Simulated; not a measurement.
This concerns the energy of one form of ZrB2 over another. The value is E(A) − E(B), in meV per atom.

A: ZrB2 (P6₃/mmc), 6 atoms in the cell; this is a structure built by hand that this text hasn't matched to a measured one, k-point mesh 12×12×6 on the run's own vectors.
```
ZrB2
1.0
    3.08036     0.00000     0.00000
   -1.54018     2.66767     0.00000
    0.00000     0.00000     8.54951
Zr B
2 4
Direct
  0.66667   0.33333   0.75000
  0.33333   0.66667   0.25000
  0.66667   0.33333   0.47299
  0.33333   0.66667   0.52701
  0.33333   0.66667   0.97299
  0.66667   0.33333   0.02701
```

B: ZrB2 (P6/mmm), 3 atoms in the cell, k-point mesh 12×12×10 on the run's own vectors.
```xyz
3
Lattice="3.1706 0.0000 0.0000 -1.5853 2.7459 0.0000 0.0000 0.0000 3.5434" Properties=species:S:1:pos:R:3 pbc="T T T"
Zr     0.0000     0.0000     0.0000
B      0.0000     1.8306     1.7717
B      1.5853     0.9153     1.7717
```

Plane-wave PAW calculations with the program, its PAW set soft_1, cutoff 500 eV. The structures are at rest with PBE; other levels are single points on them. Neutral cells; Fermi-Dirac smearing of at most 0.05 eV in the solids, energies taken to zero width. The lattices are those relaxed with PBE, so at other levels the solids can be strained. A dispersion term (D3(BJ), or D4 for r2SCAN) was computed beside these levels and is taken off wherever the name lacks it. Space groups of crystals are read within 0.01 Å. Static lattices, no vibrational contributions. Cells are local rest points, mostly with their start's symmetry. No phonons were computed, so the higher form may be unstable once its symmetry is let go.

Task: Predict the value from r2SCAN.

Result: 907 meV/atom for A less B, so ZrB2 (P6/mmm) (B) lies lower.
